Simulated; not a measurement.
# Worked sum: surface energy of the Si(110) slab with 4 H, the mean of its two faces, with the listed reservoirs for the atoms in excess

Subject: the surface energy of the Si(110) slab with 4 H, the mean of its two faces, with the listed reservoirs for the atoms in excess. Reaction: 12 Si (diamond) + 2 H2 (gas) → cell A.

A: a slab of Si (diamond, Fd-3m) cut along (110), 16 atoms, rectangular cell of 3.87 × 5.47 Å (21.2 Å²), symmetry Pmna, 12.1 Å thick under 16 Å of vacuum, in-plane vectors held at the crystal's; planes from bottom to top: H2 | Si2 × 6 | H2; added, foreign or displaced atoms, above the top plane and below the bottom plane: four times H bound to 1 Si at 1.50 Å; spin state with PBE: run without spin.

The program with PAW potentials; structures come from PBE relaxations, nuclei static, no net charge. The program runs with its default PAW set. Other levels take these structures. The lattices are those relaxed with PBE, so at other levels the solids can be strained, which adds to the spread. Larger cells are relaxed on a coarser mesh till forces fall under 0.03 eV/Å, which some starts already meet. A dispersion term (D3(BJ), or D4 for r2SCAN) was computed beside these levels and is taken off wherever the name lacks it. Cell A has symmetry Pmna and got no random move, so less symmetric positions, which may lie lower, weren't tried.

Total energies of the cells in eV, at zero smearing width. They compare only within one column; the weights balance every element.

| cell | atoms | weight | r2SCAN | PBEsol |
|---|---|---|---|---|
| A: Si(110) slab with 4 H | 16 | +1 | -7732.15656 | -7519.83065 |
| Si (diamond) | 2 | −6 | -1278.12665 | -1242.97544 |
| H2 (gas) | 2 | −2 | -31.88989 | -31.21752 |

r2SCAN: (-7732.15656) − 6 × (-1278.12665) − 2 × (-31.88989) = 0.3831 eV; dividing by 2 × 21.157 Å² and converting at 16.022 J/m² per eV/Å² gives 0.15 J/m².

PBEsol: (-7519.83065) − 6 × (-1242.97544) − 2 × (-31.21752) = 0.4570 eV; dividing by 2 × 21.157 Å² and converting at 16.022 J/m² per eV/Å² gives 0.17 J/m².
